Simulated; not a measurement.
Level of theory: PBE (plane waves to 420 eV, PAW).

Host crystal: hexagonal WC, a metal or without a clear band gap (PBE).

Plane-averaged electrostatic potential energy along the normal, in eV from the Fermi level, for N on the 1x1 (0001) surface of hexagonal WC (cut with top plane W), one in a 2x2 cell, started at the site 'over C at depth 1.4 Å':

(z (Å), V (eV)): (5.54, 4.91); (5.83, 4.91); (6.12, 4.90); (6.42, 4.89); (6.71, 4.87); (7.00, 4.83); (7.29, 4.74); (7.58, 4.56); (7.88, 4.19); (8.17, 3.45); (8.46, 1.98); (8.75, -0.91); (9.04, -6.97); (9.33, -14.78); (9.62, -20.07); (9.92, -20.30); (10.21, -15.67); (10.50, -9.50); (10.79, -8.25); (11.08, -9.97); (11.38, -8.52); (11.67, -6.89); (11.96, -11.56); (12.25, -18.21); (12.54, -21.42); (12.83, -19.35); (13.12, -13.14); (13.42, -7.43); (13.71, -8.00); (14.00, -9.67); (14.29, -7.82); (14.58, -7.29); (14.88, -13.07); (15.17, -19.29); (15.46, -21.36); (15.75, -18.15); (16.04, -11.52); (16.33, -7.01); (16.62, -8.61); (16.92, -9.68); (17.21, -7.63); (17.50, -8.79); (17.79, -15.18); (18.08, -20.21); (18.38, -20.46); (18.67, -15.71); (18.96, -8.90); (19.25, -3.66); (19.54, -0.53); (19.83, 2.21); (20.12, 4.07); (20.42, 4.76); (20.71, 5.05); (21.00, 5.17); (21.29, 5.22); (21.58, 5.24); (21.88, 5.25); (22.17, 5.25); (22.46, 5.25); (22.75, 5.25); (23.04, 5.25); (23.33, 5.25); (23.62, 5.25)

Slab: 29 atoms, 8.4 Å thick at the start under the adsorbate (thin: gaps and levels are the slab's own); k 6x6x1, smearing 0.1 eV, dipole-corrected; 12 atoms held, the rest relaxed; start symmetry kept, larger cells not searched; no spin, no spin-orbit, no U, no dispersion correction. At the end it is bonded to 3 W. In PBE it is, or lies within 0.03 eV of, the lowest of the starts that converged.

**Question.** The surface cell has an area of 29.58 Å². What dipole along the normal does the step between the two vacuum levels imply?

**Answer.** the top vacuum level lies 0.34 eV above the bottom one; p = −ε₀ A ΔV (ε₀ = 0.005526 e/(V·Å)) gives -0.06 e·Å a cell.
